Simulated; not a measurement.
The parent structure is NiSi (space group P2_13, No. 198; a = 4.4681 Å; non-magnetic; a cell from a computed database, its experimental status unchecked).

Computed with PBEsol, no spin-orbit coupling.

For the base:

The lattice parameter a comes out as 4.468 Å and the band gap is zero.

Perturbation: cell and atoms relaxed at a pressure of 0.7 GPa.

**Question.** What does the calculation give for the lattice parameter a and band gap after the change?

**Answer.** The lattice parameter a drops by 0.005 Å, from 4.468 Å to 4.463 Å; the band gap is still zero.

Load acts through the strain it causes; cell and atoms are relaxed under it. Whether these cells are dynamically stable was not tested. Seeded moments were not kept for the base. The final runs are not spin-polarised.
